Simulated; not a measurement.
Worked example: self-consistent single point of a sheet of ZrS2 (3 atoms in the cell) in the unnamed code.

Method of the run: LDA (PW92), default PAW files made with PBE (plane waves; the unnamed code).

```yaml
crystal:
  lattice:
    - [3.57497, 0.00000, 0.00000]
    - [-1.78748, 3.09601, 0.00000]
    - [0.00000, 0.00000, 16.94733]
  atoms:
    - { symbol: Zr, position: [0.00000, 0.00000, 0.50000] }
    - { symbol: S, position: [0.33333, 0.66667, 0.58696] }
    - { symbol: S, position: [0.66667, 0.33333, 0.41304] }
```

Reference input (self-consistent single point, DFT, LDA (PW92), plane waves, default PAW files made with PBE): basis.ecutwfc = 420 eV; kpoints.mp_grid.grid = 11 11 1; hamiltonian.xc = lda; hamiltonian.pseudopotentials = {kind: paw} (the program's default PAW files); scf.occupations.method = fermi_dirac; scf.occupations.width = 0.1 eV. This run's input differs from it in these lines:

```diff
@@ -22,3 +22,3 @@
     method: fermi_dirac
-    width: 0.1
+    width: 0.5
 output:
```

Output, abridged:

```
SCF iter   1: F=—  HF=-5821.414310 eV  |F-HF|=—  |Δ(HF+E_count)|=         —  Δρ=7.27e-3  dr2=2.07e-1  ethr=1.77e-3  ⟨swp⟩=6.6  Hψ=2090  notcnv=0
all-band conjugate gradients solve this SCF's bands
preconditioner: auto → LDOS
SCF iter   2: F=—  HF=-5821.388314 eV  |F-HF|=—  |Δ(HF+E_count)|=   2.60e-2  Δρ=4.11e-3  dr2=7.23e-2  ethr=8.62e-4  ⟨swp⟩=2.8  Hψ=670  notcnv=0
SCF iter   3: F=—  HF=-5821.375188 eV  |F-HF|=—  |Δ(HF+E_count)|=   1.31e-2  Δρ=6.93e-4  dr2=2.98e-3  ethr=3.01e-4  ⟨swp⟩=2.4  Hψ=491  notcnv=0
SCF iter   4: F=—  HF=-5821.374761 eV  |F-HF|=—  |Δ(HF+E_count)|=   4.27e-4  Δρ=2.42e-4  dr2=2.17e-4  ethr=1.24e-5  ⟨swp⟩=2.1  Hψ=457  notcnv=0
SCF iter   5: F=—  HF=-5821.374697 eV  |F-HF|=—  |Δ(HF+E_count)|=   6.32e-5  Δρ=4.08e-5  dr2=3.30e-6  ethr=9.04e-7  ⟨swp⟩=2.0  Hψ=508  notcnv=0
SCF iter   6: F=—  HF=-5821.374722 eV  |F-HF|=—  |Δ(HF+E_count)|=   2.48e-5  Δρ=8.61e-6  dr2=8.44e-8  ethr=4.17e-10  ⟨swp⟩=10.8  Hψ=2444  notcnv=0
SCF iter   7: F=-5821.374723 eV  HF=-5821.374723 eV  |F-HF|=8.93e-10  |Δ(HF+E_count)|=   3.92e-7  Δρ=8.80e-7  dr2=1.10e-9  ethr=3.52e-10  ⟨swp⟩=4.9  Hψ=1637  notcnv=0
SCF 1 converged in 7 iterations: F = -5821.374723 eV  dr2 = 1.10e-9
Free energy (F): -5821.374723 eV
Internal energy: -5820.558990 eV  (E = F + TS)
E sigma→0 (E₀):  -5820.966856 eV
Entropy (-TS):   -0.815733 eV (-271.911 meV/atom)
Fermi energy:    -1.195172 eV
--- Forces (eV/Å), atoms counted from 1 ---
  atom   1  Zr     0.00000000    -0.00000000     0.00000000
  atom   2  S      0.00000000     0.00000000    -0.02274591
  atom   3  S     -0.00000000    -0.00000000     0.02274591
--- Stress (GPa, compression-positive) ---
        0.212381       0.000000       0.000000
        0.000000       0.212381      -0.000000
        0.000000      -0.000000      -0.057548
  P = ⅓ Tr σ = 0.1224 GPa (1.224 kbar)
  The stress holds the Pulay correction. Without it, at fixed plane waves, as pw.x and ABINIT print it: P = 0.1160 GPa
```

The run converged in 7 iterations. Against the reference run the free energy goes down by 85.1 meV/atom and the largest force goes from 0.215 to 0.023 eV/Å.

The starting cell was generated: these elements placed on a structure prototype, without a prior relaxation; it need not be a known phase or ordering of this composition. Its lattice was rescaled in the plane by a random factor within 2.5 % of one.

Keys are those of the unnamed code.
